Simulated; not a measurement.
**Point defect Ta interstitial in epsilon TaN**

The numbers are results of PBE, PAW (plane waves to 420 eV), not measurements. Details: 72-site cell; 4×4×4 Γ-centred k-points; start: void with 2N nearest; no spin–orbit coupling; finite-size errors of tenths of an eV; the relaxation kept the symmetry of the starting site; flagged in the runs: a host that isn't quite at rest in this cell.

Neighbours after relaxation, in Å: of the Ta atom: N 2.06, N 2.06, Ta 2.23, Ta 2.23, Ta 2.63, Ta 2.63.

Formation energies E_f are those of the neutral cell. Chemical conditions: N-richest allowed (Δμ(Ta) = -1.66 eV, bounded by Ta3N5 (Cmcm); only phases computed here count, gases as isolated molecules at 0 K); Ta-richest allowed (Δμ(Ta) = -0.41 eV, bounded by Ta2N (P-31m); only phases computed here count, gases as isolated molecules at 0 K). Reference phases: Ta: bcc Ta.

The name describes the start; the neighbours show where the atoms ended.

```
charge         moment (μB)  point group  largest move off a lattice site (Å)  E_f, N-richest allowed (eV)  E_f, Ta-richest allowed (eV)
------  ------------------  -----------  -----------------------------------  ---------------------------  ----------------------------
0       not spin-polarised          C2v                                 0.63                        15.11                         13.86
```

Point groups are those of the whole cell at tolerances of 0.03 and 0.1 Å ("near" where only the looser one holds); none is given for unsettled states.

Not the lowest form: the same atoms on another site or from another start ended lower, by 2.31 eV at charge 0.

Flagged in the runs: a host that isn't quite at rest in this cell.
